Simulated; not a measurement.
**Point defect Cu interstitial in zinc-blende AlP**

Method: PBE, PAW (plane waves to 420 eV). The supercell holds 64 host sites (2×2×2 repeats of the unit cell), with a 2×2×2 shifted k-point sampling for the final energies. Site at the start: void with 4P nearest. Energies of charged states are corrected for periodic images (point charge plus alignment at distant sites). Dielectric constants: PBE linear response of the host. Host gap at this level: 1.63 eV. Finite-size and sampling errors can reach tenths of an eV here. Levels are measured in PBE's own, too narrow, gap. Spin–orbit coupling is left out, and no Hubbard U is applied to the open shells. Each state is the lowest found from its start.

Formation energies E_f are given with the Fermi level at the valence-band maximum. Chemical conditions: Al-rich (Δμ(Cu) = -0.48 eV, bounded by CuAl2 (I4/mcm); only phases computed here count, gases as isolated molecules at 0 K). Reference phases: Cu: fcc Cu.

The name describes the start; the neighbours show where the added atom ended.

```csv
charge,moment (μB),largest move off a lattice site (Å),neighbours of the added atom at the end (Å),image correction with alignment (eV),"E_f, Al-rich (eV)"
+2*,quenched,0.06,"P 2.40, P 2.40, P 2.40, P 2.40",–,–
+1,not spin-polarised,0.06,"P 2.40, P 2.41, P 2.41, P 2.41",0.34,0.64
0*,fractional,0.06,"P 2.41, P 2.41, P 2.41, P 2.41",–,–
```

* At this level the carrier isn't localised at the defect: at charge +2 holes occupy the valence band; at charge 0 electrons occupy the conduction band. Such a state is shallow or no state of the defect, and this cell gives it no level.

Starting moments that weren't kept: charge +2 began with 1 μB and ended with 0.0.

No other site or start that was run ended lower by more than 0.1 eV.
